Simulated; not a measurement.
System: NiAs-type CoSb. Method: rVV10 (plane waves, PAW).

Excerpt of the program's output:

```
Crystal: 4 atoms, lattice volume = 69.653 Å³
Basis set: ecut = 520 eV, 1885 PW (Γ), exchange–correlation on 60×60×80 points (8 copies of the dense FFT grid, shifted against one another)
Bands: 39, of which v1, the nominal top of the filled ones, is band 32 counted from 1 (31 counted from 0)
Symmetry: 24 space group operations
Space group: P63/mmc (ITA 194), of the structure as read, at distance tolerance 4.1e-5 Å
k-points: 259 of 3888
Functional: x = rpw86, c = pbe(β = 0.06672455060314922) + rvv10(b = 6.3, C = 0.0093)
SCF iter   1: F=—  HF=-23360.493230 eV  |F-HF|=—  |Δ(HF+E_count)|=         —  Δρ=5.72e-3  dr2=7.48e-3
SCF iter   2: F=—  HF=-23360.490760 eV  |F-HF|=—  |Δ(HF+E_count)|=   2.47e-3  Δρ=2.75e-3  dr2=3.39e-3
  ...
SCF iter   9: F=—  HF=-23360.490250 eV  |F-HF|=—  |Δ(HF+E_count)|=   4.13e-9  Δρ=1.01e-6  dr2=5.53e-10
SCF iter  10: F=-23360.490250 eV  HF=-23360.490250 eV  |F-HF|=2.18e-11  |Δ(HF+E_count)|=  3.31e-10  Δρ=4.00e-7  dr2=8.11e-11
SCF 1 converged in 10 iterations: F = -23360.490250 eV  dr2 = 8.11e-11
SCF converged after 10 iterations
Free energy (F): -23360.490250 eV
Internal energy: -23360.467641 eV  (E = F + TS)
E sigma→0 (E₀):  -23360.478945 eV
Fermi energy:    14.925619 eV
--- Forces (eV/Å), atoms counted from 1 ---
  atom   1  Co     0.00000000    -0.00000000     0.00000000
  atom   2  Co     0.00000000    -0.00000000    -0.00000000
  atom   3  Sb     0.00000000     0.00000000     0.00000000
  atom   4  Sb     0.00000000    -0.00000000     0.00000000
--- Stress (GPa, compression-positive) ---
        0.008646      -0.000000      -0.000000
        0.000000       0.008646      -0.000000
       -0.000000      -0.000000       0.007042
  P = ⅓ Tr σ = 0.0081 GPa (0.081 kbar)
```

### Question
Write an input file that could have produced this run (the log leaves some choices open).

### Answer
This is not unique; one that fits is 
Input:
```yaml
crystal:
  lattice:
    - [1.9588808563, -3.3928811691, 0.0]
    - [1.9588808563, 3.3928811691, 0.0]
    - [0.0, 0.0, 5.2400458196]
  atoms:
    - { symbol: Co, position: [0.0, 0.0, 0.5] }
    - { symbol: Co, position: [0.0, 0.0, 0.0] }
    - { symbol: Sb, position: [0.3333333333, 0.6666666667, 0.25] }
    - { symbol: Sb, position: [0.6666666667, 0.3333333333, 0.75] }
basis:
  ecutwfc: 520
  ecutrho_ratio: 4
  xc_grid: 2
kpoints:
  mp_grid: { grid: [18, 18, 12] }
hamiltonian:
  xc: { exchange: rpw86, correlation: pbe }
  dispersion: rvv10
  pseudopotentials: { kind: paw }
scf:
  occupations: { method: fermi_dirac, width: 0.05 }
  convergence: { dr2_threshold: 0.0000000004 }
output:
  forces: true
  stress: true
  eigenvalues: true
```

The PAW data were made under PBE.
